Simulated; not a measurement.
**A short convergence ladder for KNbO3 (Amm2, 5 atoms in the cell)**

```xyz
5
Lattice="4.0184 0.0000 0.0000 0.0000 2.8822 2.8924 0.0000 -2.8822 2.8924" Properties=species:S:1:pos:R:3 pbc="T T T"
K      2.0092     0.0000     2.9616
Nb     0.0000     0.0000     5.7828
O      0.0000     1.4546     1.6259
O      0.0000    -1.4546     1.6259
O      2.0092     0.0000     0.1984
```

Base method: LDA (PW92), default PAW files made with PBE (plane waves).

Base settings: basis.ecutwfc = 420 eV; kpoints.mp_grid.grid = 6 6 6; hamiltonian.xc = lda; hamiltonian.pseudopotentials = {kind: paw} (the program's default PAW files); scf.occupations.method = fixed.

Core times come from one kind of shared machine, to one figure; runs under 30 s give none.

**Zone-centre phonons against the cutoff**

In this ladder: phonons.method = dfpt; phonons.dielectric = true; phonons.rigid_motions = translations.

The mesh stays at the base's, so the ladder's end is converged at best in this setting alone.

Frequencies are those of the unrelaxed cell, without the LO-TO term of polar crystals. Amm2 is not the low-temperature phase of KNbO3 (that one is rhombohedral), so a soft polar mode can be imaginary here. The lowest optical frequency below is that of the real modes only and is no sign of stability.

Only quantities that move along the ladder and can be compared are tabulated.

ε∞ and Born charges come from denser meshes that the program picks itself.

```tsv
basis.ecutwfc	highest zone-centre frequency (cm⁻¹)	lowest real optical frequency (cm⁻¹)	largest Born charge (mean of the diagonal) (e)	core time / last (rough)
210 eV	657.1	183.8	8.311	0.6
295 eV	491.2	152.0	8.051	0.6
420 eV	515.2	152.0	8.043	0.8
505 eV	515.1	152.1	8.043	1
```

Coarsest basis.ecutwfc that holds the largest Born charge (mean of the diagonal) within 0.005 e of the last step, with all finer ones: 420 eV; the step before is off by 0.008 e.

Coarsest basis.ecutwfc that holds the lowest real optical frequency within 1 cm⁻¹ of the last step, with all finer ones: 295 eV; the step before is off by 32 cm⁻¹.

Coarsest basis.ecutwfc that holds the highest zone-centre frequency within 10 cm⁻¹ of the last step, with all finer ones: 420 eV; the step before is off by 24 cm⁻¹.

On the base run: the starting cell comes from a database of computed structures (which also holds hypothetical and non-ambient phases and stackings), without a prior relaxation at this level. Its lattice was rescaled by up to half a per cent. In the base run, with a pressure of about -11 GPa the cell is away from its equilibrium volume at this level.

Keys are those of the program.
